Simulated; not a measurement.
# MoPt (Amm2, No. 38, 8 atoms in the cell; start mp-1221441)

These are PBEsol (plane waves, PAW) values and carry that method's errors.

Run with plane-wave cutoff 520 eV, 12×12×12 k mesh, Fermi–Dirac smearing 0.05 eV, no spin polarisation, scalar-relativistic PAW data made under PBE.

Cell (relaxed at this level):

```cif
data_Mo4Pt4
_chemical_formula_sum 'Mo4 Pt4'
_space_group_name_H-M_alt 'P 1'
_space_group_IT_number 1
_cell_length_a 4.45476
_cell_length_b 5.55843
_cell_length_c 5.55843
_cell_angle_alpha 60.451
_cell_angle_beta 90.000
_cell_angle_gamma 90.000
loop_
_space_group_symop_operation_xyz
  'x, y, z'
loop_
_atom_site_label
_atom_site_type_symbol
_atom_site_fract_x
_atom_site_fract_y
_atom_site_fract_z
_atom_site_occupancy
Mo1 Mo 0.00000 0.33497 0.33497 1
Mo2 Mo 0.50000 0.66586 0.66586 1
Mo3 Mo 0.00000 0.82269 0.33822 1
Mo4 Mo 0.00000 0.33822 0.82269 1
Pt1 Pt 0.00000 0.83468 0.83468 1
Pt2 Pt 0.50000 0.16564 0.67016 1
Pt3 Pt 0.50000 0.67016 0.16564 1
Pt4 Pt 0.50000 0.16803 0.16803 1
```

For MoPt (Amm2, No. 38, 8 atoms in the cell; start mp-1221441), the bulk modulus is 294 GPa.

Note: the run has no spin polarisation, so it can have missed a magnetic state; the bulk modulus is −V dP/dV from two relaxed cells at ±2 % in volume; the relaxation could not lower the start's symmetry, so the cell can be a saddle point above a distorted one.

Spin–orbit coupling is not included.

Computed values are for the static lattice.

Cost of the relaxation on a shared machine, without the two cells at ±2 % in volume: around 19 core-minutes (rough).

A start named mp-… is a Materials Project structure, which need not be a measured phase.

The program is an electronic-structure code.
